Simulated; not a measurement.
## CdI2, response to strain

Consider CdI₂ in the CdI2 type structure (space group P-3m1, No. 164; a = 4.153 Å, c = 6.551 Å; layered, stacked along the Cartesian z axis). Axes: x lies along a and z along c of the hexagonal cell.

Strains are applied to the cell and any free atomic positions relax.

Computed with PBEsol-D3(BJ) (PAW, without spin-orbit coupling).

Notes on the quantities. energy relative to the base: free energy F.

| uniaxial strain ε_zz (%) | energy relative to the base (meV/atom) |
|---|---|
| -3 | 3.5 |
| -2.5 | 2.4 |
| -2 | 1.5 |
| -1.5 | 0.8 |
| -1 | 0.4 |
| -0.5 | ? |
| 0 | 0.0 |

**Question.** Fit ΔE = Aε² + Bε³ (ε in %) to the rows shown and predict the withheld row.

**Answer.** Least squares on the printed values gives A = 0.348 and B = -0.014 meV/atom (largest residual 0.0 meV/atom); this predicts 0.1 meV/atom, and the run gives 0.1 meV/atom, in agreement.

Stability against distortions was not tested.
